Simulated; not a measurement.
**ScAl2 under a change: biaxial strain +4.44 %, plane normal [111], relaxed out of plane**

The parent structure is ScAl2 in the cubic Laves (MgCu2 type) structure (space group Fd-3m, No. 227; a = 7.527 Å; a cell from a computed database, its experimental status unchecked). Axes: x, y, z lie along the cube axes.

One thing is altered: biaxial strain +4.44 %, plane normal [111], relaxed out of plane (Cartesian); in-plane vectors clamped, the third vector and the atoms free.

Calculations: PBEsol (PAW, no spin-orbit coupling). Γ-centred 11×11×11 mesh, Fermi–Dirac width 0.05 eV.

```json
[
 {"quantity": "space group", "base": "Fd-3m (No. 227)", "changed": "R-3m (No. 166)", "shift": "–"},
 {"quantity": "shortest interatomic distance", "base": "2.661 Å", "changed": "2.668 Å", "shift": "+0.0065 Å"},
 {"quantity": "energy relative to the base (free energy F)", "base": "0 meV/atom", "changed": "+41 meV/atom", "shift": "+41 meV/atom"},
 {"quantity": "pressure (mean of the normal stresses, compression positive)", "base": "0.0 GPa", "changed": "-5.1 GPa", "shift": "-5.1 GPa"},
 {"quantity": "band gap", "base": "zero", "changed": "zero", "shift": "–"},
 {"quantity": "out-of-plane strain (rough)", "base": "–", "changed": "-1.92 %", "shift": "–"},
 {"quantity": "mean in-plane stress (compression positive) (rough)", "base": "–", "changed": "-7.6 GPa", "shift": "–"}
]
```

Final structure (turned so that z lies along the plane normal):

```
ScAl2
1.0
    5.55903     0.00000     0.00000
    2.77951     4.81426     0.00000
    2.77951    -1.60475     4.26246
Sc Al
2 4
Direct
  0.00136   0.99932   0.99796
  0.49864   0.25068   0.75204
  0.75000   0.62500   0.87500
  0.75000   0.62500   0.37500
  0.25000   0.62500   0.37500
  0.25000   0.12500   0.37500
```

Without a gap, meshes like the base's 11×11×11 leave anisotropic stresses uncertain by several tenths of a GPa, and small strain energies with them. No phonon test of stability was made. The final runs are not spin-polarised.
